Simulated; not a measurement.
The reference is LiF in the rock salt structure (space group Fm-3m, No. 225; a = 4.068 Å). Axes: x, y, z lie along the cube axes.

Level of theory: PBE (PAW, no spin-orbit coupling).

Strains are applied to the cell and any free atomic positions relax; under biaxial strain the out-of-plane vector relaxes too.

One change was made to it. Results:

The valence-band top at Γ (three highest levels, from the VBM) comes out as 0.00, -0.08, -0.08 eV; the energy grows by 1.3 meV/atom; the band gap decreases by 0.23 eV to 8.60 eV.

### Question
What was done to the base?
A. biaxial strain +2.08 %, plane normal [111], relaxed out of plane
B. biaxial strain +1.67 %, plane normal [111], relaxed out of plane
C. biaxial strain +0.83 %, plane normal [111], relaxed out of plane
D. biaxial strain −1.25 %, plane normal [111], relaxed out of plane
E. biaxial strain +1.25 %, plane normal [111], relaxed out of plane

### Answer
E, biaxial strain +1.25 %, plane normal [111], relaxed out of plane. For comparison, the band gap in the other runs: biaxial strain −1.25 %, plane normal [111], relaxed out of plane gives 8.98 eV; biaxial strain +0.83 %, plane normal [111], relaxed out of plane gives 8.68 eV; biaxial strain +1.67 %, plane normal [111], relaxed out of plane gives 8.53 eV; biaxial strain +2.08 %, plane normal [111], relaxed out of plane gives 8.46 eV.

No phonon test of stability was made.
